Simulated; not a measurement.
The starting structures come from a database of crystals and need not be the phases stable at ambient conditions.

# Evanescent states of KAl(MoO4)2 (P-3m1, not sure to be the ambient phase, 12 atoms a cell, 16.8 Å³ an atom, -7 GPa at this level) along the normal of (110)

All values below come from r2SCAN (plane waves, PAW).

No gap correction and no spin-orbit coupling; mid-gap values are interpolated between computed energies.

Energies count from the valence-band top; κ is the least over a 4×4 mesh across the current.

```
E (eV)  κ (1/Å)  where
------  -------  -----
0.10      0.198  off Γ
0.28      0.318  off Γ
0.47      0.390  off Γ
0.67      0.440  off Γ
0.85      0.479  off Γ
1.04          …  off Γ
1.24          …      Γ
1.43          …      Γ
1.61          …      Γ
1.80          …      Γ
2.00          …      Γ
2.19          …      Γ
2.38          …      Γ
2.56          …      Γ
2.75          …      Γ
2.94          …  off Γ
3.13      0.486  off Γ
3.33      0.456  off Γ
3.52      0.417  off Γ
3.71      0.362  off Γ
3.90      0.271      Γ
```

Fill in the missing entries.


- 1.04, κ (1/Å): 0.509
- 1.24, κ (1/Å): 0.533
- 1.43, κ (1/Å): 0.543
- 1.61, κ (1/Å): 0.551
- 1.80, κ (1/Å): 0.554
- 2.00, κ (1/Å): 0.555
- 2.19, κ (1/Å): 0.552
- 2.38, κ (1/Å): 0.547
- 2.56, κ (1/Å): 0.537
- 2.75, κ (1/Å): 0.525
- 2.94, κ (1/Å): 0.508
